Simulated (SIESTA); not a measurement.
A user runs SIESTA on ZrIr3 (Pm-3m, 4 atoms in the cell) and asks whether the run is sound. The aim is a self-consistent single point with DFT, GGA PBEsol, numerical atomic orbitals DZP, PseudoDojo PBEsol standard norm-conserving potentials (rewritten from UPF to PSML).

Input as run:

```
# files in the folder: Ir.psml Zr.psml (PseudoDojo PBEsol standard)
SystemName  ZrIr3
SystemLabel ZrIr3

NumberOfAtoms                4
NumberOfSpecies              2
%block ChemicalSpeciesLabel
  1 77 Ir
  2 40 Zr
%endblock ChemicalSpeciesLabel
LatticeConstant              1.0 Ang
%block LatticeVectors
     3.940000000    0.000000000    0.000000000
     0.000000000    3.940000000    0.000000000
     0.000000000    0.000000000    3.940000000
%endblock LatticeVectors
AtomicCoordinatesFormat      Fractional
%block AtomicCoordinatesAndAtomicSpecies
     0.000000000    0.500000000    0.500000000  1
     0.500000000    0.000000000    0.500000000  1
     0.500000000    0.500000000    0.000000000  1
     0.000000000    0.000000000    0.000000000  2
%endblock AtomicCoordinatesAndAtomicSpecies

XC.functional                GGA
XC.authors                   PBEsol
PAO.BasisSize                DZP
PAO.EnergyShift              0.005 Ry
PAO.SplitNorm                0.001
PAO.SplitTailNorm            false
MeshCutoff                   400 Ry
%block kgrid.MonkhorstPack
    8   0   0  0.0
    0   8   0  0.0
    0   0   8  0.0
%endblock kgrid.MonkhorstPack
OccupationFunction           FD
ElectronicTemperature        100.0 meV

MaxSCFIterations             150
SCF.Mixer.Method             Broyden
SCF.Mixer.Weight             0.2
SCF.Mixer.History            6
SCF.DM.Tolerance             1.0E-05
Diag.ParallelOverK           true
WriteForces                  true
```

Log, with long lists cut:

```
reinit: Reading from file input.fdf

reinit: System Name: ZrIr3
reinit: System Label: ZrIr3

coor:   Atomic-coordinates input format  =     Fractional

siesta: Atomic coordinates (Bohr) and species
siesta:      0.00000   3.72276   3.72276  1        1
   [... lines left out ...]
diag: Absolute tolerance                            =  0.100E-15
diag: Orthogonalization factor                      =  0.100E-05
diag: Memory factor                                 =  1.0000

superc: Internal auxiliary supercell:     5 x     5 x     5  =     125
superc: Number of atoms, orbitals, and projectors:    500   9500  14250

                        Single-point calculation

superc: Internal auxiliary supercell:     5 x     5 x     5  =     125
superc: Number of atoms, orbitals, and projectors:    500   9500  14250

outcell: Unit cell vectors (Ang):
        3.940000    0.000000    0.000000
        0.000000    3.940000    0.000000
        0.000000    0.000000    3.940000

outcell: Cell vector modules (Ang)   :    3.940000    3.940000    3.940000
outcell: Cell angles (23,13,12) (deg):     90.0000     90.0000     90.0000
outcell: Cell volume (Ang**3)        :     61.1630
new_DM -- step:     1
Initializing Density Matrix...

Attempting to read DM from file... Failed...
DM filled with atomic data:

InitMesh: MESH = 48 x 48 x 48 = 110592
InitMesh: Mesh cutoff (required, used) =   400.000   410.197 Ry

stepf: Fermi-Dirac step function
        iscf     Eharris(eV)        E_KS(eV)     FreeEng(eV)     dDmax    Ef(eV) dHmax(eV)
   scf:    1   -10690.233214   -10733.825908   -10733.897773 86.831119 -2.487714 13.047669
   scf:    2   -10756.713398   -10753.112793   -10753.205276 10.083797 -3.715806  3.232469
   scf:    3   -10753.656746   -10753.393692   -10753.487609  6.329965 -3.864210  2.218029
   scf:    4   -10753.824215   -10753.656236   -10753.751080 11.449533 -4.207578  0.082317
   scf:    5   -10753.657276   -10753.656969   -10753.751862  0.295517 -4.210564  0.027355
   [... 16 lines left out ...]
   scf:   22   -10753.656679   -10753.656679   -10753.752275  0.000018 -4.211954  0.000014
   scf:   23   -10753.656679   -10753.656679   -10753.752275  0.000014 -4.211956  0.000011
   scf:   24   -10753.656679   -10753.656679   -10753.752275  0.000011 -4.211958  0.000009
   scf:   25   -10753.656679   -10753.656679   -10753.752275  0.000008 -4.211960  0.000007
SCF Convergence by DM+H criterion
max |DM_out - DM_in|         :     0.0000084468
max |H_out - H_in|      (eV) :     0.0000070243
SCF cycle converged after 25 iterations

Using DM_out to compute the final energy and forces

siesta: E_KS(eV) =           -10753.6567

siesta: E_KS - E_eggbox =    -10753.6567

siesta: Atomic forces (eV/Ang):
     1   -0.000000   -0.000000   -0.000000
     2    0.000000   -0.000000   -0.000000
     3   -0.000000   -0.000000   -0.000000
     4    0.000000   -0.000000    0.000000
   Tot   -0.000000   -0.000000   -0.000000
   Max    0.000000
   Res    0.000000    sqrt( Sum f_i^2 / 3N )
   Max    0.000000    constrained

Stress tensor Voigt[x,y,z,yz,xz,xy] (kbar):      -31.07      -31.07      -31.07       -0.00        0.00       -0.00
   [... lines left out ...]
siesta: FreeEng =    -10753.752275
   [... lines left out ...]
siesta:    -0.000000   -0.019391   -0.000000
siesta:     0.000000   -0.000000   -0.019391

siesta: Cell volume =         61.162984 Ang**3

siesta: Pressure (static):
siesta:                Solid            Molecule  Units
siesta:           0.00021120          0.00021120  Ry/Bohr**3
siesta:           0.01939128          0.01939128  eV/Ang**3
siesta:          31.06825836         31.06825836  kBar
```

Task: Is anything amiss in this input, and did it matter?

Result: The run is not sound. The fault is a split norm that is too small. The second zeta is cut where the first orbital's tail holds this norm, and too small a value may not be reachable. To fix it, use the usual split norm. The run converged in 25 iterations without an error; against the sound input the free energy rises by 155 meV/atom and the pressure goes from -1.51 to 3.11 GPa. The full log also holds: “* WARNING: effective split_norm is quite small. Orbitals will be very similar.”.

An input that runs soundly differs in these lines (not the only fix; some lines may just follow from the change or write a value another way):
```diff
-PAO.SplitNorm                0.001
-PAO.SplitTailNorm            false
```

With that input, the run converged in 13 iterations: free energy E − TS -10754.3713 eV; Fermi level (on the code's own zero) -4.36 eV; pressure -1.51 GPa (DFT, GGA PBEsol, numerical atomic orbitals DZP, PseudoDojo PBEsol standard norm-conserving potentials (rewritten from UPF to PSML)).

On the sound input: the starting cell comes from a database of published, mostly measured structures (it also holds non-ambient and calculated ones), without a prior relaxation at this level. Spin polarisation is off. Values carry the incompleteness of an atom-centred basis.
